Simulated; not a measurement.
Consider CaCl$_{2}$ (space group Pnnm, No. 58; a = 6.1968 Å, b = 6.4202 Å, c = 4.1255 Å).

Levels (PAW): PBEsol (420 eV, no spin-orbit coupling); HSE06 (420 eV, no spin-orbit coupling).

Its gap is 5.36 eV with PBEsol and 7.05 eV with HSE06.

Now apply this change: an isotropic linear strain of +1.90 %, atoms relaxed at fixed cell.

With PBEsol the gap becomes 5.26 eV.

### Question
If the HSE06 correction stayed the same, what would the HSE06 gap be, and what does the HSE06 run give?

### Answer
A rigid correction of +1.69 eV gives 6.95 eV. The HSE06 run gives 6.84 eV, so the correction itself changes by -0.11 eV.

Single points use the geometry relaxed with PBEsol. Stability against distortions was not tested.
